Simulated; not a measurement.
InP under load (space group R3m): band-edge transport data

```xyz
2
Lattice="-0.0230 2.9376 2.9376 2.9376 -0.0230 2.9376 2.9376 2.9376 -0.0230" Properties=species:S:1:pos:R:3 pbc="T T T"
In    -0.0039    -0.0039    -0.0039
P      1.4669     1.4669     1.4669
```

All values below come from PBE with spin-orbit coupling, rigid bands (plane waves, PAW). Condition of this run: biaxial stress in (111) of -1 GPa (compression positive) (the target of the relaxation). How the cell was made: cell and atoms relaxed with PBEsol, then loaded as said.

The band gap is 0.55 eV and the electron conductivity mass (300 K, dilute) is 0.060 mₑ. The hole conductivity mass (300 K, dilute) is 0.45 mₑ and the effective density of states N_c (300 K) is 3.2e17 cm⁻³. The effective density of states N_v (300 K) is 1.2e19 cm⁻³ and the density-of-states mass, electrons comes out as 0.055 mₑ. The density-of-states mass, holes comes out as 0.62 mₑ and the Seebeck coefficient, n-type 1e19 cm⁻³, 300 K is -45 μV/K. The Seebeck coefficient, p-type 1e19 cm⁻³, 300 K comes out as 292 μV/K. The best p-type power factor at 300 K for τ = 10 fs (best axis; densities from 1e16 to 1e21 cm⁻³ tried, whether or not they can be reached) is 13.2 μW/(cm·K²) at 3e20 cm⁻³.

Rigid bands; masses and Seebeck coefficients take one relaxation time τ for all states and one kind of carrier; polarons and phonon drag are left out. Geometry: cell and atoms relaxed with PBEsol.
